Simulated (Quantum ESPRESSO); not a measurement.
A relaxation of the atoms of fluorite BaF₂ (3 atoms in the cell; Ba starts off its site, which lowers the symmetry from Fm-3m to I4mm) with Quantum ESPRESSO.

Method of the run: PBE, PSlibrary ultrasoft (PBE, semicore) pseudopotentials (plane waves; Quantum ESPRESSO).

Input as run:

```fortran
&control
   calculation = 'relax',
   prefix = 'pwscf',
   outdir = './work',
   pseudo_dir = './',
   forc_conv_thr = 1.9e-03,
/
&system
   ibrav = 7,
   celldm(1) = 8.2598225456,
   celldm(3) = 1.414213562373,
   nat = 3,
   ntyp = 2,
   ecutwfc = 55,
   ecutrho = 330,
   occupations = 'smearing',
   smearing = 'fd',
   degauss = 0.000734986,
/
&electrons
   conv_thr = 1.0e-11,
   mixing_beta = 0.4,
/
&ions
/
ATOMIC_SPECIES
Ba   137.3270  Ba.pbe-spn-rrkjus_psl.1.0.0.UPF
F     18.9984  F.pbe-n-rrkjus_psl.1.0.0.UPF
ATOMIC_POSITIONS crystal
Ba    0.0485320000   -0.0242660000   -0.0242660000
F     0.5000000000   -0.2500000000    0.2500000000
F     1.5000000000   -0.7500000000    0.7500000000
K_POINTS automatic
3 3 3  0 0 0
```

Log, with long lists cut:

```
     Self-consistent Calculation

     iteration #  1     ecut=    55.00 Ry     beta= 0.40

     total energy              =    -160.59209055 Ry
     estimated scf accuracy    <       0.43098518 Ry

     iteration #  2     ecut=    55.00 Ry     beta= 0.40

     total energy              =    -160.69261615 Ry
     estimated scf accuracy    <       0.03131815 Ry

     iteration #  3     ecut=    55.00 Ry     beta= 0.40

     total energy              =    -160.69629823 Ry
     estimated scf accuracy    <       0.00820529 Ry

   [... 22 blocks of this kind left out ...]

     iteration # 26     ecut=    55.00 Ry     beta= 0.40

     total energy              =    -160.69677326 Ry
     estimated scf accuracy    <          2.8E-11 Ry

     iteration # 27     ecut=    55.00 Ry     beta= 0.40
     End of self-consistent calculation

     the Fermi energy is     6.1191 ev

!    total energy              =    -160.69677326 Ry
     estimated scf accuracy    <          1.1E-13 Ry
     smearing contrib. (-TS)   =       0.00000000 Ry
     internal energy E=F+TS    =    -160.69677326 Ry

     convergence has been achieved in  27 iterations

     Forces acting on atoms (cartesian axes, Ry/au):

     atom    1 type  1   force =    -0.01561428    0.01561428    0.00000000
     atom    2 type  2   force =     0.00780714   -0.00780714    0.00000000
     atom    3 type  2   force =     0.00780714   -0.00780714    0.00000000

     Total force =     0.027045     Total SCF correction =     0.000000

     BFGS Geometry Optimization
     Energy error            =      7.3E-04 Ry
     Gradient error          =      1.6E-02 Ry/Bohr

   [... lines left out ...]
     the Fermi energy is     6.1583 ev
!    total energy              =    -160.69988251 Ry
     Total force =     0.000000     Total SCF correction =     0.000000
     bfgs converged in   7 scf cycles and   6 bfgs steps
   [... lines left out ...]

     End of BFGS Geometry Optimization

     Final energy             =    -160.6998825121 Ry

     File ./work/pwscf.bfgs deleted, as requested
Begin final coordinates

ATOMIC_POSITIONS (crystal)
Ba               0.0161749398       -0.0080874699       -0.0080874699
F                0.5161785301       -0.2580892650        0.2419107350
F                1.5161785301       -0.7580892650        0.7419107350
End final coordinates

   JOB DONE.
```

The run converged.  The full log also holds: “WARNING: bfgs curvature condition failed, Theta= 0.908”. The full log also holds: “SCF correction compared to forces is large: reduce conv_thr to get better values”.

Summary of the result:
| Item | Result |
|---|---|
| Free energy E − TS | -2186.4333 eV |
| Top of the valence band (on the code's own zero) | 3.18 eV |
| Gap on the k-point mesh | 6.90 eV |
| Relaxation steps | 6 |

The starting cell has typed, rounded lattice constants, without a prior relaxation at this level. Its lattice was rescaled by up to half a per cent. For this run, on top of that: one atom moved by 0.15 angstrom. With the cell held fixed, the relaxation brings the atoms back to the fluorite arrangement, shifted as a whole.

Cost on one core of a shared machine: roughly 3 min.
